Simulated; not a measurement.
A self-consistent single point of KTa3 (P6_3/mmc, 8 atoms in the cell) with the unnamed code.

Computed with LDA (PW92), default PAW files made with PBE (plane waves; the unnamed code).

```
CELL_PARAMETERS angstrom
      6.81546     0.00000     0.00000
     -3.40773     5.90236     0.00000
      0.00000     0.00000     5.46652
ATOMIC_POSITIONS crystal
  Ta 0.83920 0.67840 0.25000
  Ta 0.16080 0.83920 0.75000
  Ta 0.32160 0.16080 0.25000
  Ta 0.16080 0.32160 0.75000
  Ta 0.83920 0.16080 0.25000
  Ta 0.67840 0.83920 0.75000
  K  0.33333 0.66667 0.25000
  K  0.66667 0.33333 0.75000
```

Reference input (self-consistent single point, DFT, LDA (PW92), plane waves, default PAW files made with PBE): kpoints.mp_grid.grid = 5 5 5; hamiltonian.xc = lda; hamiltonian.pseudopotentials = {kind: paw} (the program's default PAW files); scf.occupations.method = cold; scf.occupations.width = 0.01 Ry. This run's input differs from it in these lines:

```diff
@@ -26,2 +26,4 @@
     width: 0.01 Ry
+  convergence:
+    dr2_threshold: 1.0e-01 eV
 output:
```

Output, abridged:

```
SCF iter   1: F=—  HF=-61070.936334 eV  |F-HF|=—  |Δ(HF+E_count)|=         —  Δρ=6.93e-3  dr2=9.78e-2  ethr=1.77e-3  ⟨swp⟩=6.3  Hψ=3346  notcnv=0
all-band conjugate gradients solve this SCF's bands
preconditioner: auto → Kerker (q_TF=auto, 2.376 Å⁻¹)
SCF iter   2: F=-61070.903578 eV  HF=-61070.918099 eV  |F-HF|=1.45e-2  |Δ(HF+E_count)|=   1.82e-2  S|Δr|=    0.00e0  Δρ=3.57e-3  dr2=2.62e-2  ethr=1.02e-4  ⟨swp⟩=11.9  Hψ=5027  notcnv=0
WARN: F and its Harris–Foulkes estimate disagree by 1.45e-2 eV at the final density (on a DFT+U run the figure also counts the on-site term, by absolute value) …
solved again in the potential of the output density, not every published eigenvalue holds within its bar: 836 eigenvalues moved, the lowest at band 0 …
SCF 1 converged in 2 iterations: F = -61070.903578 eV  dr2 = 2.62e-2
Stability not checked (fill_not_monotonic)
Free energy (F): -61070.903578 eV
Internal energy: -61070.891314 eV  (E = F + TS)
E sigma→0 (E₀):  -61070.899490 eV
Entropy (-TS):   -0.012264 eV (-1.533 meV/atom)
Fermi energy:    9.992916 eV
--- Forces (eV/Å), atoms counted from 1 ---
  atom   1  Ta     0.00000000     1.87832792     0.00000000
  atom   2  Ta    -1.62667969     0.93916396     0.00000000
  atom   3  Ta    -1.62667969    -0.93916396     0.00000000
  atom   4  Ta     0.00000000    -1.87832792     0.00000000
   [... lines left out ...]
  atom   8  K     -0.00000000    -0.00000000     0.00000000
--- Stress (GPa, compression-positive) ---
      -20.065534       0.000000      -0.000000
        0.000000     -20.065534      -0.000000
       -0.000000      -0.000000     -24.041479
  P = ⅓ Tr σ = -21.3908 GPa (-213.908 kbar)
  The stress holds the Pulay correction. Without it, at fixed plane waves, as pw.x and ABINIT print it: P = -21.4076 GPa
```

The run converged in 2 iterations. Against the reference run the free energy hardly moves (within 1 meV/atom), the pressure goes from -21.28 to -21.39 GPa and the largest force goes from 1.866 to 1.878 eV/Å.

The starting cell was generated: these elements placed on a structure prototype, without a prior relaxation; it need not be a known phase or ordering of this composition. Spin polarisation is off. With a pressure of about -21 GPa the cell is away from its equilibrium volume at this level. Forces in this geometry exceed 1 eV/Å. The unnamed code's pressure includes its estimate of the finite-basis (Pulay) stress.

Keys are those of the unnamed code.
